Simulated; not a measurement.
**PBE against r2SCAN: KTaO3, strain tensor (xx, yy, zz, yz, xz, xy) = (+0.81, −1.21, −0.21, −1.24, +0.22, +0.16) %**

Consider KTaO3 in the cubic perovskite structure (space group Pm-3m, No. 221; a = 4.0232 Å). Axes: x, y, z lie along the cube axes.

(Cell as relaxed with PBE.)

Levels (PAW, earlier PAW set): PBE (420 eV, without spin-orbit coupling); r2SCAN (500 eV, without spin-orbit coupling).

Each level relaxes its own structure.

| base | PBE | r2SCAN |
|---|---|---|
| volume per atom | 13.02 Å³ | 12.70 Å³ |
| lattice parameter a | 4.023 Å | 3.989 Å |
| band gap | 2.17 eV | 2.64 eV |

The change: strain tensor (xx, yy, zz, yz, xz, xy) = (+0.81, −1.21, −0.21, −1.24, +0.22, +0.16) %; the atoms keep their fractional positions in the strained cell, where inversion symmetry holds them, so polar displacements are excluded.

| quantity | PBE | r2SCAN |
|---|---|---|
| band gap | 2.12 eV | 2.59 eV |
| stress (xx, yy, zz, yz, xz, xy; compression positive) | (-2.16, 4.91, 1.25, 2.45, -0.44, -0.32) GPa | (-2.43, 5.47, 1.39, 2.68, -0.48, -0.35) GPa |
| shortest interatomic distance | 1.987 Å | 1.971 Å |
| shift of the gap caused by the change | -0.05 eV | -0.06 eV |

PBE's band gap lies 0.47 eV below r2SCAN's; PBE's shortest interatomic distance lies 0.0167 Å above r2SCAN's (0.8 %). Neither level is exact; r2SCAN is the comparison here, not a measurement.

Spin-orbit coupling, missing from the scalar runs, can matter with Ta. Stability against distortions was not tested.
